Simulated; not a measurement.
Antifluorite K2Te was calculated with B3LYP (VWN-RPA form) (PAW).

Numerical settings: plane-wave cutoff 460 eV, 6×6×6 k mesh, Fermi–Dirac smearing 0.01 eV, scalar-relativistic PAW data made under PBE.

Energies at three volumes about the minimum:

```
V (Å³/atom)  E − E_lowest (meV/atom)
-----------  -----------------------
46.191                          1.18
47.103                          0.00
48.560                          1.08
```

Problem. Fit a parabola by hand: where is the minimum, what lattice constant follows, and what is the bulk modulus?

Solution. Slopes: (0.00 − 1.18)/(47.103 − 46.191) = -1.294 and (1.08 − 0.00)/(48.560 − 47.103) = 0.741 meV/Å³. Curvature E″ = 2 × (0.741 − (-1.294))/(48.560 − 46.191) = 1.718 meV/Å⁶. From the middle of the first interval, the slope vanishes at V0 = 46.6470 − (-1.294)/1.718 = 47.400 Å³/atom. B = V0 E″ = 47.400 × 1.718 meV/Å³ × 0.1602 GPa per meV/Å³ = 13.0 GPa. With 12 atoms in the cube, a = (12 × 47.400)^(1/3) = 8.286 Å. The full Birch–Murnaghan fit to all volumes gives V0 = 47.375 Å³/atom and B0 = 12.9 GPa.

Note: the relaxation could not lower the start's symmetry, so the cell can be a saddle point above a distorted one.
